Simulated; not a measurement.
## Carrier properties of ZnS (P6_3mc)

Consider the following.

```
CELL_PARAMETERS angstrom
      3.78211     0.00000     0.00000
     -1.89106     3.27541     0.00000
      0.00000     0.00000     6.20778
ATOMIC_POSITIONS crystal
  Zn 0.33333 0.66667 0.00041
  Zn 0.66667 0.33333 0.50041
  S  0.33333 0.66667 0.37459
  S  0.66667 0.33333 0.87459
```

All values below come from r2SCAN, rigid bands (plane waves, PAW, scalar-relativistic). Condition of this run: functional r2SCAN on the same cell. Geometry: cell and atoms relaxed with PBEsol.

- band gap = 2.87 eV
- electron conductivity mass (300 K, dilute) = 0.22 (x), 0.22 (y), 0.189 (z) mₑ
- hole conductivity mass (300 K, dilute) = 0.94 (x), 0.94 (y), 1.47 (z) mₑ
- effective density of states N_c (300 K) = 2.2e18 cm⁻³
- effective density of states N_v (300 K) = 5.8e19 cm⁻³
- density-of-states mass, electrons = 0.197 mₑ
- density-of-states mass, holes = 1.74 mₑ
- Seebeck coefficient, n-type 1e19 cm⁻³, 300 K = -119 μV/K
- Seebeck coefficient, p-type 1e19 cm⁻³, 300 K = 367 μV/K

Rigid bands; masses and Seebeck coefficients take one relaxation time τ for all states and one kind of carrier; polarons and phonon drag are left out. Spin-orbit coupling is left out; where it splits the top of the valence band, N_v and the p-type Seebeck coefficient come out somewhat high without it. Geometry: cell and atoms relaxed with PBEsol.

ZnS (P6_3mc) is not the form stable at room temperature and pressure; it is a metastable, high-pressure, high- or low-temperature or hypothetical form.
